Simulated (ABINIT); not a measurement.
## A self-consistent single point of MgSb (R-3m, 2 atoms in the cell) with ABINIT

Method: LDA (PW92), norm-conserving pseudopotentials (PseudoDojo nc-sr-04 LDA standard) (plane waves; ABINIT 10.0.3).

The input file:

```
# MgSb, PseudoDojo nc-sr-04 LDA standard
pp_dirpath "./"
pseudos "Mg.upf, Sb.upf"
acell 3*1.0
rprim
         3.6274049905    2.0942832477    7.5935110530
        -3.6274049905    2.0942832477    7.5935110530
         0.0000000000   -4.1885664954    7.5935110530
natom 2
ntypat 2
znucl 12 51
typat 1 2
xred
         0.0000000000    0.0000000000    0.0000000000
         0.5000000000    0.5000000000    0.5000000000
ecut 84 Ry
occopt 7
tsmear 0.00499791
nband 18
kptopt 1
ngkpt 12 12 12
nshiftk 1
shiftk 0 0 0
nstep 100
tolvrs 1.0e-12
prtwf 0
prtden 0
enunit 2
```

Output (repeated stretches shortened):

```
 Symmetries : space group R-3 m (#166); Bravais hR (rhombohedral)

 -outvars: echo values of preprocessed input variables --------
            acell      1.0000000000E+00  1.0000000000E+00  1.0000000000E+00 Bohr
             ecut      4.20000000E+01 Hartree
           enunit           2
              ixc       -1012
         kptrlatt       12    0    0      0   12    0      0    0   12
          kptrlen      8.70577198E+01
            natom           2
            nband          18
            ngfft          54      54      54
             nkpt         189
            nstep         100
             nsym          12
           ntypat           2
           occopt           7
            rprim      3.6274049905E+00  2.0942832477E+00  7.5935110530E+00
                      -3.6274049905E+00  2.0942832477E+00  7.5935110530E+00
                       0.0000000000E+00 -4.1885664954E+00  7.5935110530E+00
          spgroup         166
           tolvrs      1.00000000E-12
           tsmear      4.99791000E-03 Hartree
            typat      1  2
             xred      0.0000000000E+00  0.0000000000E+00  0.0000000000E+00
                       5.0000000000E-01  5.0000000000E-01  5.0000000000E-01
            znucl       12.00000   51.00000

== DATASET  1 ==================================================================

 Real(R)+Recip(G) space primitive vectors, cartesian coordinates (Bohr,Bohr^-1):
 R(1)=  3.6274050  2.0942832  7.5935111  G(1)=  0.1378396  0.0795817  0.0438971
 R(2)= -3.6274050  2.0942832  7.5935111  G(2)= -0.1378396  0.0795817  0.0438971
 R(3)=  0.0000000 -4.1885665  7.5935111  G(3)=  0.0000000 -0.1591634  0.0438971
 Unit cell volume ucvol=  3.4611892E+02 bohr^3
 Angles (23,13,12)=  4.94525924E+01  4.94525924E+01  4.94525924E+01 degrees

 getcut: wavevector=  0.0000  0.0000  0.0000  ngfft=  54  54  54
         ecut(hartree)=     42.000   => boxcut(ratio)=   2.13515

12 -1012 1 -1 1510                            pspcod,pspxc,lmax,lloc,mmax
     nproj     2     2     0

12 -1012 2 -1 1418                            pspcod,pspxc,lmax,lloc,mmax
     nproj     2     2     2

   8.85849289E+02                                ecore*ucvol(ha*bohr**3)

_setup2: Arith. and geom. avg. npw (full set) are    4499.216    4499.204

--- !BeginCycle
solver: {iscf: 7, nstep: 100, nline: 4, wfoptalg: 0, }
tolerances: {tolvrs: 1.00E-12, }
...

     iter   Etot(hartree)      deltaE(h)  residm     vres2
 ETOT  1  -149.76740490166    -1.498E+02 1.034E+00 5.941E+01
 ETOT  2  -149.99949144147    -2.321E-01 2.532E-02 7.141E+00
 ETOT  3  -149.99986662758    -3.752E-04 4.027E-03 4.945E-01
 ETOT  4  -149.99996493981    -9.831E-05 2.668E-03 1.281E-02
 ETOT  5  -149.99996537990    -4.401E-07 2.319E-03 1.727E-04
 ETOT  6  -149.99996538619    -6.284E-09 8.112E-04 5.330E-06
 ETOT  7  -149.99996538661    -4.212E-10 1.801E-03 4.523E-07
 ETOT  8  -149.99996538665    -3.797E-11 3.304E-04 1.458E-09
 ETOT  9  -149.99996538664     7.390E-13 5.793E-04 4.054E-11
 ETOT 10  -149.99996538664     2.444E-12 1.149E-04 4.032E-13

 At SCF step   10       vres2   =  4.03E-13 < tolvrs=  1.00E-12 =>converged.

 Cartesian components of stress tensor (hartree/bohr^3)
  sigma(1 1)=  9.94285043E-05  sigma(3 2)=  0.00000000E+00
  sigma(2 2)=  9.94285045E-05  sigma(3 1)=  0.00000000E+00
  sigma(3 3)=  1.20585790E-04  sigma(2 1)=  0.00000000E+00

 ----iterations are completed or convergence reached----

 reduced coordinates (array xred) for    2 atoms
       0.000000000000      0.000000000000      0.000000000000
       0.500000000000      0.500000000000      0.500000000000
 cartesian forces (eV/Angstrom) at end:
    1     -0.00000000000000    -0.00000000000000    -0.00000000000000
    2     -0.00000000000000    -0.00000000000000    -0.00000000000000
 frms,max,avg= 0.0000000E+00 0.0000000E+00   0.000E+00  0.000E+00  0.000E+00 e/A
 length scales=  1.000000000000  1.000000000000  1.000000000000 bohr
              =  0.529177208590  0.529177208590  0.529177208590 angstroms
 Fermi (or HOMO) energy (hartree) =   0.19810   Average Vxc (hartree)=  -0.36488
 Eigenvalues (hartree) for nkpt= 189  k points:
 kpt#   1, nband= 18, wtk=  0.00058, kpt=  0.0000  0.0000  0.0000 (reduced coord)
  -2.58270   -1.38563   -1.38563   -1.38473   -0.84792   -0.84792   -0.84654   -0.84654
  -0.84596   -0.19790    0.14993    0.23605    0.26899    0.26899    0.41865    0.46108
   0.46108    0.50673
      occupation numbers for kpt#   1
   2.00000    2.00000    2.00000    2.00000    2.00000    2.00000    2.00000    2.00000
   2.00000    2.00000    2.00000    0.00000    0.00000    0.00000    0.00000    0.00000
   0.00000    0.00000
 prteigrs : prtvol=0 or 1, do not print more k-points.

 Fermi (or HOMO) energy (eV) =   5.39046   Average Vxc (eV)=  -9.92877
 Eigenvalues (   eV  ) for nkpt= 189  k points:
 kpt#   1, nband= 18, wtk=  0.00058, kpt=  0.0000  0.0000  0.0000 (reduced coord)
 -70.27888  -37.70491  -37.70491  -37.68037  -23.07304  -23.07304  -23.03547  -23.03547
 -23.01962   -5.38512    4.07993    6.42316    7.31968    7.31968   11.39213   12.54668
  12.54668   13.78877
 prteigrs : prtvol=0 or 1, do not print more k-points.

--- !EnergyTerms
comment             : Components of total free energy in Hartree
kinetic             :  8.68444975841830E+01
hartree             :  4.30335205343888E+01
xc                  : -3.00266915513102E+01
Ewald energy        : -8.17942812548017E+01
psp_core            :  2.55937837636719E+00
local_psp           : -1.33449471578542E+02
non_local_psp       : -3.71665506922462E+01
internal            : -1.49999598581961E+02
'-kT*entropy'       : -3.66804681040626E-04
total_energy        : -1.49999965386642E+02
total_energy_eV     : -4.08170663712263E+03
band_energy         : -2.16727191714197E+01
...

-Cartesian components of stress tensor (GPa)         [Pressure= -3.1328E+00 GPa]
- sigma(1 1)=  2.92528710E+00  sigma(3 2)=  0.00000000E+00
- sigma(2 2)=  2.92528711E+00  sigma(3 1)=  0.00000000E+00
- sigma(3 3)=  3.54775582E+00  sigma(2 1)=  0.00000000E+00

 Calculation completed.
```

The run converged in 10 iterations.

The starting cell comes from a database of computed structures (which also holds hypothetical and non-ambient phases and stackings), without a prior relaxation at this level. With a pressure of about -3 GPa the cell is away from its equilibrium volume at this level.

Cost on one core of a shared machine: roughly 7 min.
